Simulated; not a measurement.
Lowest of 7 computed structures of the (331) face of diamond against the chemical potentials of H and Cl, with its surface energy in J/m². Each slab's bottom is built like the top and closed by H; its share is half the symmetric H-closed slab's excess energy. Atoms count from the bulk crystal, ½ H2 and ½ Cl2 at 0 K; no zero-point or thermal terms; pairings within the small cells named, not the largest reconstructions. Small differences also carry the error of unlike k-meshes. Structures: A: H on every dangling bond; B: Cl on a one-bond C at depth 0.0 Å, H on the other 5 dangling bonds.

Level of theory: PBE (plane waves to 420 eV, PAW).

```json
[
 {"Δμ(H) (eV)": "-1.6", "Δμ(Cl) = -2.6 eV": "A 4.60", "Δμ(Cl) = -2.2 eV": "A 4.60", "Δμ(Cl) = -1.9 eV": "A 4.60", "Δμ(Cl) = -1.6 eV": "B 4.50", "Δμ(Cl) = -1.3 eV": "…"},
 {"Δμ(H) (eV)": "-1.3", "Δμ(Cl) = -2.6 eV": "A 3.56", "Δμ(Cl) = -2.2 eV": "A 3.56", "Δμ(Cl) = -1.9 eV": "A 3.56", "Δμ(Cl) = -1.6 eV": "…", "Δμ(Cl) = -1.3 eV": "…"},
 {"Δμ(H) (eV)": "-1.0", "Δμ(Cl) = -2.6 eV": "A 2.53", "Δμ(Cl) = -2.2 eV": "A 2.53", "Δμ(Cl) = -1.9 eV": "A 2.53", "Δμ(Cl) = -1.6 eV": "A 2.53", "Δμ(Cl) = -1.3 eV": "A 2.53"},
 {"Δμ(H) (eV)": "-0.7", "Δμ(Cl) = -2.6 eV": "A 1.49", "Δμ(Cl) = -2.2 eV": "A 1.49", "Δμ(Cl) = -1.9 eV": "A 1.49", "Δμ(Cl) = -1.6 eV": "…", "Δμ(Cl) = -1.3 eV": "A 1.49"},
 {"Δμ(H) (eV)": "-0.4", "Δμ(Cl) = -2.6 eV": "A 0.45", "Δμ(Cl) = -2.2 eV": "…", "Δμ(Cl) = -1.9 eV": "A 0.45", "Δμ(Cl) = -1.6 eV": "A 0.45", "Δμ(Cl) = -1.3 eV": "A 0.45"}
]
```

Q: Complete the blanks.

A: 
- -1.6, Δμ(Cl) = -1.3 eV: B 4.33
- -1.3, Δμ(Cl) = -1.6 eV: A 3.56
- -1.3, Δμ(Cl) = -1.3 eV: B 3.46
- -0.7, Δμ(Cl) = -1.6 eV: A 1.49
- -0.4, Δμ(Cl) = -2.2 eV: A 0.45
